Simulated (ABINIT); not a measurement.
# Worked example: self-consistent single point of BC5 (P3m1, 6 atoms in the cell) in ABINIT

Method: PBEsol, norm-conserving pseudopotentials (PseudoDojo nc-sr-04 PBEsol standard) (plane waves; ABINIT).

Input:

```
# BC5, PseudoDojo nc-sr-04 PBEsol standard
pp_dirpath "./"
pseudos "B.upf, C.upf"
acell 3*1.0 Angstrom
rprim
         2.5515499313    0.0000000159    0.0000000000
        -1.2757749795    2.2097070515    0.0000000000
         0.0000000000    0.0000000000    6.3996600000
natom 6
ntypat 2
znucl 5 6
typat 1 2 2 2 2 2
xred
         0.3333333333    0.6666666667    0.0075900000
         0.3333333333    0.6666666667    0.2595100000
         0.6666666667    0.3333333333    0.3390300000
         0.0000000000    0.0000000000    0.6645600000
         0.6666666667    0.3333333333    0.5813600000
         0.0000000000    0.0000000000    0.8989400000
ecut 82 Ry
ixc -116133
occopt 6
tsmear 0.00734986
nband 17
kptopt 1
ngkpt 12 12 4
nshiftk 1
shiftk 0 0 0
nstep 50
tolvrs 1.0e-10
prtwf 0
prtden 0
enunit 1
```

Output, abridged:

```
 Symmetries : space group P3 m 1 (#156); Bravais hP (primitive hexag.)

 -outvars: echo values of preprocessed input variables --------
            acell      1.8897261329E+00  1.8897261329E+00  1.8897261329E+00 Bohr
             ecut      4.10000000E+01 Hartree
           enunit           1
              ixc     -116133
         kptrlatt       12    0    0      0   12    0      0    0    4
          kptrlen      4.83744190E+01
            natom           6
            nband          17
            ngfft          30      30      72
             nkpt          69
            nstep          50
             nsym           6
           ntypat           2
           occopt           6
            rprim      2.5515499313E+00  1.5900000000E-08  0.0000000000E+00
                      -1.2757749795E+00  2.2097070515E+00  0.0000000000E+00
                       0.0000000000E+00  0.0000000000E+00  6.3996600000E+00
          spgroup         156
           tolvrs      1.00000000E-10
           tsmear      7.34986000E-03 Hartree
            typat      1  2  2  2  2  2
             xred      3.3333333330E-01  6.6666666670E-01  7.5900000000E-03
                       3.3333333330E-01  6.6666666670E-01  2.5951000000E-01
                       6.6666666663E-01  3.3333333337E-01  3.3903000000E-01
                      -3.3333336091E-11  3.3333336091E-11  6.6456000000E-01
                       6.6666666663E-01  3.3333333337E-01  5.8136000000E-01
                      -3.3333336091E-11  3.3333336091E-11  8.9894000000E-01
            znucl        5.00000    6.00000

== DATASET  1 ==================================================================

 Real(R)+Recip(G) space primitive vectors, cartesian coordinates (Bohr,Bohr^-1):
 R(1)=  4.8217306  0.0000000  0.0000000  G(1)=  0.2073944  0.1197392  0.0000000
 R(2)= -2.4108653  4.1757412  0.0000000  G(2)= -0.0000000  0.2394784  0.0000000
 R(3)=  0.0000000  0.0000000 12.0936047  G(3)=  0.0000000  0.0000000  0.0826883
 Unit cell volume ucvol=  2.4349625E+02 bohr^3
 Angles (23,13,12)=  9.00000000E+01  9.00000000E+01  1.20000000E+02 degrees

 getcut: wavevector=  0.0000  0.0000  0.0000  ngfft=  30  30  72
         ecut(hartree)=     41.000   => boxcut(ratio)=   2.06547

12 -116133 1 -1 1534                          pspcod,pspxc,lmax,lloc,mmax
     nproj     2     2

12 -116133 1 -1 1248                          pspcod,pspxc,lmax,lloc,mmax
     nproj     2     2

   5.73781278E+02                                ecore*ucvol(ha*bohr**3)

_setup2: Arith. and geom. avg. npw (full set) are    3054.002    3053.973

--- !BeginCycle
solver: {iscf: 7, nstep: 50, nline: 4, wfoptalg: 0, }
tolerances: {tolvrs: 1.00E-10, }
...

     iter   Etot(hartree)      deltaE(h)  residm     vres2
 ETOT  1  -32.855949580849    -3.286E+01 7.976E-02 7.532E+02
 ETOT  2  -32.916073993988    -6.012E-02 2.936E-02 1.186E+02
 ETOT  3  -32.922277511278    -6.204E-03 1.223E-02 3.270E+01
 ETOT  4  -32.924145041733    -1.868E-03 5.398E-03 4.829E-01
 ETOT  5  -32.924167568846    -2.253E-05 3.232E-03 1.069E-02
 ETOT  6  -32.924168771976    -1.203E-06 2.669E-03 1.481E-03
 ETOT  7  -32.924168973460    -2.015E-07 3.263E-03 7.967E-05
 ETOT  8  -32.924168982316    -8.856E-09 1.688E-03 6.364E-06
 ETOT  9  -32.924168982614    -2.979E-10 1.586E-03 2.832E-07
 ETOT 10  -32.924168982667    -5.283E-11 7.682E-04 4.755E-08
 ETOT 11  -32.924168982670    -2.935E-12 1.552E-03 2.896E-09
 ETOT 12  -32.924168982670     5.684E-14 1.456E-03 3.311E-11

 At SCF step   12       vres2   =  3.31E-11 < tolvrs=  1.00E-10 =>converged.

 Cartesian components of stress tensor (hartree/bohr^3)
  sigma(1 1)=  1.77787555E-04  sigma(3 2)=  0.00000000E+00
  sigma(2 2)=  1.77787556E-04  sigma(3 1)=  0.00000000E+00
  sigma(3 3)=  1.59149237E-04  sigma(2 1)=  3.57672811E-13

 ----iterations are completed or convergence reached----

 reduced coordinates (array xred) for    6 atoms
       0.333333333300      0.666666666700      0.007590000000
       0.333333333300      0.666666666700      0.259510000000
       0.666666666633      0.333333333367      0.339030000000
      -0.000000000033      0.000000000033      0.664560000000
       0.666666666633      0.333333333367      0.581360000000
      -0.000000000033      0.000000000033      0.898940000000
 cartesian forces (eV/Angstrom) at end:
    1     -0.00000000000000    -0.00000000000000     0.01535160525830
    2     -0.00000000000000    -0.00000000000000     0.06453362416167
    3     -0.00000000000000    -0.00000000000000     0.03638646505257
    4     -0.00000000000000    -0.00000000000000     0.00806601826674
    5     -0.00000000000000    -0.00000000000000    -0.03270230004136
    6      0.00000000000000     0.00000000000000    -0.09163541269791
 frms,max,avg= 2.9112602E-02 9.1635413E-02   0.000E+00  0.000E+00  1.948E-07 e/A
 length scales=  1.889726132886  1.889726132886  1.889726132886 bohr
              =  1.000000000000  1.000000000000  1.000000000000 angstroms
 Fermi (or HOMO) energy (eV) =   8.45601   Average Vxc (eV)= -13.23410
 Eigenvalues (   eV  ) for nkpt=  69  k points:
 kpt#   1, nband= 17, wtk=  0.00174, kpt=  0.0000  0.0000  0.0000 (reduced coord)
 -11.35868   -8.72520   -6.86439    0.19669    1.02476    6.85465    6.85465    8.13638
   8.13638    9.34767   11.04538   11.04538   15.29135   15.29135   15.48304   17.37908
  17.44265
 prteigrs : prtvol=0 or 1, do not print more k-points.

--- !EnergyTerms
comment             : Components of total free energy in Hartree
kinetic             :  2.28895547287096E+01
hartree             :  3.11283275005719E+00
xc                  : -1.19282180289491E+01
Ewald energy        : -3.42851643733580E+01
psp_core            :  2.35642754605786E+00
local_psp           : -1.37714486098986E+01
non_local_psp       : -1.29817477684616E+00
internal            : -3.29241907642273E+01
'-kT*entropy'       :  2.17815573896157E-05
total_energy        : -3.29241689826699E+01
total_energy_eV     : -8.95912200458937E+02
band_energy         :  7.78196922799204E-01
...

-Cartesian components of stress tensor (GPa)         [Pressure= -5.0479E+00 GPa]
- sigma(1 1)=  5.23068958E+00  sigma(3 2)=  0.00000000E+00
- sigma(2 2)=  5.23068960E+00  sigma(3 1)=  0.00000000E+00
- sigma(3 3)=  4.68233141E+00  sigma(2 1)=  1.05230956E-08

 Calculation completed.
```

The run converged in 12 iterations.

The starting cell comes from a database of computed structures (which also holds hypothetical and non-ambient phases and stackings), without a prior relaxation at this level. With a pressure of about -5 GPa the cell is away from its equilibrium volume at this level.

Cost on one core of a shared machine: roughly 2 min.
